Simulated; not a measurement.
The reference is Ge in the diamond structure (space group Fd-3m, No. 227; a = 5.676 Å).

Perturbation: a fraction x = 0.5 of the Ge sites is given to Si, ordered in a cell of 8 atoms (starting symmetry C2/c) and fully relaxed.

The other end (x = 1) is Si in the diamond structure (space group Fd-3m, No. 227): 20.05 Å³/atom, gap 0.47 eV.

Levels (PAW): PBEsol (420 eV, spin-orbit coupling left out); PBEsol+SOC (420 eV, with spin-orbit coupling).

The geometry is relaxed with PBEsol.

- PBEsol band gap: 0.43 eV
- PBEsol smallest direct gap: 0.60 eV
- PBEsol valence-band top at Γ: 0.00, -0.01, -0.02 eV
- PBEsol electron mass: 1.1 mₑ along k, 0.19 mₑ across (off the special points)

With PBEsol+SOC at the same geometry, the band gap falls by 0.05 eV (0.43 eV → 0.38 eV); the smallest direct gap falls by 0.05 eV, from 0.60 eV to 0.55 eV; the valence-band top at Γ (three highest Kramers pairs, from the VBM) changes from 0.00, -0.01, -0.02 eV to 0.00, -0.02, -0.18 eV; the electron mass remains 1.1 mₑ along k, 0.19 mₑ across (off the special points).

Single points use the geometry relaxed with PBEsol. The spin-orbit shifts are approximate. Each cell is one ordered arrangement of few atoms, which overstates ordering effects compared with a random alloy. Effective masses come from finite differences of ±0.01 Å⁻¹. Along k means along the line from Γ to the band edge. No phonon test of stability was made. A zero or small gap of Ge can be the functional's error rather than a property of the material. k-point labels follow each cell's own Brillouin zone.
